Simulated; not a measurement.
The parent structure is CrCuO$_{2}$ (space group R-3m, No. 166; ferromagnetic).

```
CELL_PARAMETERS angstrom
      1.50635     0.86969     5.70392
     -1.50635     0.86969     5.70392
      0.00000    -1.73938     5.70392
ATOMIC_POSITIONS crystal
  Cu 0.00000 0.00000 0.00000
  Cr 0.50000 0.50000 0.50000
  O  0.10844 0.10844 0.10844
  O  0.89156 0.89156 0.89156
```

Cartesian axes are those of the cell as printed.

All numbers come from PBE (PAW; 420 eV plane waves; no spin-orbit coupling).

Perturbation: a pure shear with ε_xy = ε_yx = -0.0206, atoms relaxed at fixed cell.

Q: What happens to the energy relative to the base?

A: The energy rises by 4.7 meV/atom.

Q: What happens to the stress?

A: The stress (xx, yy, zz, yz, xz, xy; compression positive) is (0.0, 0.1, 0.1, 0.0, -0.1, 3.3) GPa.

The cells carry an imposed strain or load. Whether these cells are dynamically stable was not tested. No Hubbard U is applied and the magnetic state is the run's own (CrCuO2 ferromagnetic); small cells can't hold the antiferromagnetic order that many such compounds have, so gaps and moments can be off.
